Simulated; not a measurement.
Base system: Pt in the fcc (Cu type) structure (space group Fm-3m, No. 225; relaxed with 0.1 eV smearing).

```xyz
1
Lattice="0.0000 1.9859 1.9859 1.9859 0.0000 1.9859 1.9859 1.9859 0.0000" Properties=species:S:1:pos:R:3 pbc="T T T"
Pt     0.0000     0.0000     0.0000
```

Cartesian axes are those of the cell as printed.

The values are results of an electronic-structure code, PBE, PAW, cutoff 420 eV, no spin-orbit coupling, earlier PAW set, not measurements.

Strains are applied to the cell and any free atomic positions relax; under biaxial strain the out-of-plane vector relaxes too.

One change was made to it. Results:

```csv
quantity,base,after
energy relative to the base (free energy F),0 meV/atom,+60 meV/atom
shortest interatomic distance,280.9 pm,268.0 pm
```

Task: Name the change that was made.
A) uniaxial strain ε_xx = −1.23 %
B) biaxial strain −4.58 %, plane normal [001], relaxed out of plane
C) biaxial strain +0.22 %, plane normal [001], relaxed out of plane

Result: B, biaxial strain −4.58 %, plane normal [001], relaxed out of plane. For comparison, the energy relative to the base in the other runs: uniaxial strain ε_xx = −1.23 % gives +2.3 meV/atom; biaxial strain +0.22 %, plane normal [001], relaxed out of plane gives +0.1 meV/atom.

Stability against distortions was not tested. All final runs are without spin polarisation.
